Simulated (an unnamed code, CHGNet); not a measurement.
For MgSe (P6₃mc, No. 186, 4 atoms in the cell; start mp-1018040; a measured phase of this formula has another space group), the machine-learned potential CHGNet-r²SCAN (trained on r²SCAN data) gives:

```
Item                              Value
------------------------------  -------
equilibrium lattice constant a  4.201 Å
c axis length                   6.874 Å
```

Problem. What does r²SCAN (unnamed code, PAW) give for the same quantities?

Solution. 
- lattice constant a: 4.222 Å (rises by 0.5 %)
- lattice parameter c: 6.815 Å (shrinks by 0.9 %)

Changes are worked out from the printed values.

Unless a cell is named, each level is at its own relaxed cell (CHGNet-r²SCAN 26.26, r²SCAN 26.30 Å³/atom).

Caveats: the relaxation could not lower the start's symmetry, so the cell can be a saddle point above a distorted one (CHGNet-r²SCAN). The unnamed code's density-functional and Hartree–Fock values are scalar-relativistic unless marked +SOC, with PAW data made under PBE.

A start named mp-… is a Materials Project structure, which need not be a measured phase.
